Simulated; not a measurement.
Start from BeS in the zinc blende structure (space group F-43m, No. 216; a = 4.8757 Å). Axes: x, y, z lie along the cube axes.

Now apply this change: strain tensor (xx, yy, zz, yz, xz, xy) = (+1.42, +0.10, +0.70, +0.03, +0.73, +0.60) %; the atoms relax in the strained cell.

Levels (PAW, earlier PAW set): PBE (420 eV, without spin-orbit coupling); HSE06 (420 eV, no SOC).

The geometry is relaxed with PBE.

- PBE band gap: 3.08 eV

**Question.** What does HSE06 give at this geometry for the band gap?

**Answer.** The band gap grows by 0.95 eV to 4.03 eV.

Single points use the geometry relaxed with PBE. The hybrid gap comes from the SCF mesh plus the semilocal run's edge points and a few special points and is an upper bound. Whether these cells are dynamically stable was not tested.
